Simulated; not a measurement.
Data:

```yaml
crystal:
  lattice:
    - [0.00000, 2.88729, 2.88729]
    - [2.88729, 0.00000, 2.88729]
    - [2.88729, 2.88729, 0.00000]
  atoms:
    - { symbol: Ga, position: [0.00000, 0.00000, 0.00000] }
    - { symbol: As, position: [0.25000, 0.25000, 0.25000] }
```

Calculation: PBE with spin-orbit coupling, rigid bands (plane waves, PAW). Condition of this run: hydrostatic pressure of -3.6 GPa (compression positive) (the target of the relaxation). Cell: cell and atoms relaxed with PBEsol, then loaded as said.

Task: Is this a good metal at this level?

Result: No. No gap shows, but r2SCAN opens one on the same cell, so the missing gap may be the functional's error (that test had no spin-orbit coupling). N(E_F) = 0.00079 states/eV a cell at 300 K and the Drude plasma energy along the best axis is 0.128 eV, tens of times under that of a simple or noble metal.
